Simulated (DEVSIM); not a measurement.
Structure: TaN/ZrO2/p-GaSb capacitor, at 400 K.

```
layer (left to right)  material  thickness (nm)  Na (cm⁻³)
---------------------  --------  --------------  ---------
1                          ZrO2            9.70          -
2                          GaSb             440     1.9e18
```

Metal gate on the left, work function 4.4 eV. Fixed charge at the semiconductor interface 2.24e12 cm⁻² (in units of +e); no interface traps.

The device is made up for the run: typed textbook-type constants, with dimensions and the other settings drawn at random. Values at 300 K; Nc and Nv go as T^1.5, mobilities as T to minus their exponent, the gap by Varshni's rule with the affinity fixed.

| parameter | ZrO2 | GaSb |
|---|---|---|
| gap (eV) | 5.7 | 0.726 |
| affinity (eV) | 2.6 | 4.06 |
| permittivity | 25 | 15.7 |
| Nc (cm⁻³) | - | 2.1e17 |
| Nv (cm⁻³) | - | 1.8e19 |
| Varshni α (eV/K) | - | 0.00042 |
| Varshni β (K) | - | 140 |

Model (solved in DEVSIM): 1D Poisson equation in equilibrium, Boltzmann statistics, complete ionisation; no quantum confinement or tunnelling. Metal contacts follow the ideal Schottky-Mott rule: no Fermi-level pinning, no interface dipoles.

### Question
Tabulate band edges, carrier densities and field at 0.2 V on the gate.

### Answer
Energies count from the Fermi level of the right contact; mesh points crowd at the junctions.

```tsv
x (μm)	Ec (eV)	Ev (eV)	n (cm⁻³)	p (cm⁻³)	field (V/cm)
0.000	1.600	-4.100	< 1e2	< 1e2	81000
0.0009031	1.607	-4.093	< 1e2	< 1e2	81000
0.002436	1.620	-4.080	< 1e2	< 1e2	81000
0.004766	1.639	-4.061	< 1e2	< 1e2	81000
0.007785	1.663	-4.037	< 1e2	< 1e2	81000
0.009062	1.674	-4.026	< 1e2	< 1e2	81000
0.009914	0.227	-0.460	4.4e14	4.4e13	380000
0.01163	0.290	-0.398	7.2e13	2.7e14	340000
0.01442	0.377	-0.310	5.7e12	3.4e15	280000
0.01933	0.490	-0.197	2.2e11	9.1e16	180000
0.02903	0.581	-0.106	1.5e10	1.3e18	33000
0.05457	0.595	-0.092	1.0e10	1.9e18	63
0.09589	0.595	-0.092	1.0e10	1.9e18	≈ 0
0.1688	0.595	-0.092	1.0e10	1.9e18	≈ 0
0.3175	0.595	-0.092	1.0e10	1.9e18	≈ 0
0.3782	0.595	-0.092	1.0e10	1.9e18	≈ 0
0.4126	0.595	-0.092	1.0e10	1.9e18	≈ 0
0.4300	0.595	-0.092	1.0e10	1.9e18	≈ 0
0.4419	0.595	-0.092	1.0e10	1.9e18	≈ 0
0.4460	0.595	-0.092	1.0e10	1.9e18	≈ 0
0.4482	0.595	-0.092	1.0e10	1.9e18	≈ 0
0.4497	0.595	-0.092	1.0e10	1.9e18	≈ 0
```
